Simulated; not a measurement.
Worked sum: formation energy of SiGeC2 (P-4m2) from the elements

Consider the formation energy of SiGeC2 (P-4m2) from the elements. Reaction: 2 C (graphite) + Si (diamond) + Ge (diamond) → SiGeC2 (P-4m2). A negative value means that the right-hand side lies lower. The value is per atom of the solid.

SiGeC2 (P-4m2), 4 atoms in the cell; this is a structure built by hand that this text hasn't matched to a measured one. Conventional cell: a = b = 3.1561 Å, c = 4.4555 Å, α = β = γ = 90.00°.

Method: PAW, neutral cells at 0 K with nuclei at rest, on structures from PBE+D3(BJ). The program runs with its default PAW set. Other levels take these structures. The lattices are those relaxed with PBE+D3(BJ), so at other levels the solids can be strained. A dispersion term (D3(BJ), or D4 for r2SCAN) was computed beside these levels and is taken off wherever the name lacks it.

Total energies of the cells in eV, at zero smearing width. They compare only within one column; the weights balance every element.

| cell | atoms | weight | PBE |
|---|---|---|---|
| SiGeC2 (P-4m2) | 4 | +2 | -5432.15863 |
| C (graphite) | 4 | −1 | -1003.71719 |
| Si (diamond) | 2 | −1 | -1271.61126 |
| Ge (diamond) | 2 | −1 | -8589.95547 |

PBE: 2 × (-5432.15863) − (-1003.71719) − (-1271.61126) − (-8589.95547) = 0.967 eV; dividing by 8 atoms gives 0.12 eV/atom.

What follows from the PBE value: A formula unit of SiGeC2 has 4 atoms, so it forms with 0.1208 × 4 = 0.483 eV, or 46.6 kJ/mol at 96.485 kJ/mol per eV.
